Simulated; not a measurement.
Relaxation of the outer planes of the (110) surface of zinc-blende AlSb in its 1x1 cell (cut with top plane Al + Sb, bottom plane Al + Sb), outermost plane spacing 2.20 Å in the ideal cut.

Level of theory: PBE (plane waves to 420 eV, PAW).

Set-up: 12 atoms, Al6Sb6, 11.0 Å thick at the start; mesh 6x4x1; 0.025 eV smearing; dipole correction on; all atoms relaxed; symmetry of the start imposed; no spin, no spin-orbit, no U.

| plane | atoms | bulk spacing to the next (Å) | relaxed spacing (Å) | change (%) | rumpling (Å) |
|---|---|---|---|---|---|
| 1 | Al + Sb | 2.201 | (withheld) | (withheld) | (withheld) |
| 2 | Al + Sb | 2.201 | 2.230 | 1.3 | 0.16 (Al outermost) |

Task: Some entries are withheld; supply them.

Result: 
- 1, relaxed spacing (Å): 2.014
- 1, change (%): -8.5
- 1, rumpling (Å): 0.85 (Sb outermost)
